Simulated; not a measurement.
The reference is MgSe in the rock salt structure (space group Fm-3m, No. 225; a = 5.391 Å). Axes: x, y, z lie along the cube axes.

Method: LDA (PAW, without spin-orbit coupling).

For the base:

```
Property                             Value
---------------------  -------------------
Valence-band top at Γ  0.00, 0.00, 0.00 eV
Smallest direct gap                2.60 eV
```

Modification: a pure shear with ε_xy = ε_yx = 0.0200, atoms relaxed at fixed cell.

Q: Predict the new valence-band top at Γ.

A: The valence-band top at Γ (three highest levels, from the VBM) goes from 0.00, 0.00, 0.00 eV to 0.00, -0.21, -0.40 eV.

Q: What happens to the smallest direct gap?

A: The smallest direct gap decreases by 0.23 eV (2.60 eV → 2.37 eV).

Q: How does this affect the stress?

A: The stress (xx, yy, zz, yz, xz, xy; compression positive) comes out as (0.08, 0.08, -0.05, 0.00, 0.00, -1.83) GPa.

Q: How does this affect the energy relative to the base?

A: The energy goes up by 4.5 meV/atom.

The cells carry an imposed strain or load. No phonon test of stability was made.
